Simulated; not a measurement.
**Phonon-limited transport in Ag under load (space group P6_3/mmc)**

Consider the following hcp cell of silver, whose ordinary phase is fcc.

```xyz
2
Lattice="2.8905 0.0000 0.0000 -1.4453 2.5033 0.0000 0.0000 0.0000 4.6877" Properties=species:S:1:pos:R:3 pbc="T T T"
Ag     0.0000     1.6688     1.1719
Ag     1.4453     0.8344     3.5158
```

Calculation: PBEsol, DFPT electron-phonon coupling, linearised Boltzmann equation (plane waves, PAW, scalar-relativistic). Condition of this run: biaxial stress xx = yy = -3 GPa (compression positive) (the target of the relaxation). Cell: relaxed with this functional, without spin-orbit coupling, then loaded as said.

* **resistivity at 300 K**: 2.2 (x), 2.2 (y), 2.0 (z) μΩ·cm
* **resistivity times mean free path for one path shared by all states (from the Fermi surface's area)**: 8.2 (x), 8.2 (y), 8.7 (z) ×10⁻¹⁶ Ω·m²
* **Drude plasma energy**: 9.0 eV

A metal at this level (no band gap). Only scattering by harmonic phonons is included (no impurities, grain boundaries, electron-electron scattering or thermal expansion). Spin-orbit coupling is left out. The run warned that the eigensolver left some states short of its tolerance. Halving the electron mesh (32x32x20) moves the resistivity by up to 2 % at 300 K. Smearing 0.20 eV; phonons on a 6x6x3 q mesh, which this run doesn't test and which matters most at low temperature.
